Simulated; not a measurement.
Results of PBEsol (plane waves, PAW) for baddeleyite TiO2 (model structure).

Numerical settings: plane-wave cutoff 500 eV, 6×6×6 k mesh, gaussian smearing 0.02 eV, no spin polarisation, scalar-relativistic PAW data made under PBE.

Cell (relaxed at this level):

TiO$_{2}$ has the monoclinic space group P2₁/c (No. 14), Pearson symbol mP12. Conventional cell: a = 4.7803 Å, b = 4.8615 Å, c = 5.0020 Å, α = γ = 90.00°, β = 100.05°. Ti on 4e is coordinated by 7 O at 1.866–2.185 Å. O1 on 4e sees 3 Ti at 1.866–2.020 Å. O2 on 4e is surrounded by 4 Ti at 1.996–2.185 Å. (Neighbours: up to the widest gap in distance over summed covalent radii, below 1.35, at either atom; cation-cation and far metal-metal contacts left out.)

**Question.** Predict the band gap.

**Answer.** 
* **band gap**: 2.25 eV (on the SCF k mesh)

Note: the relaxation could raise the start's symmetry but not lower it, so the cell can be a saddle point.

The computed numbers hold no vibrational or temperature effects.

A model structure was made by putting elements into a prototype or built by hand; it is no filed structure, need not be a known phase, and can be a saddle point held by its symmetry.

The program is a first-principles code.
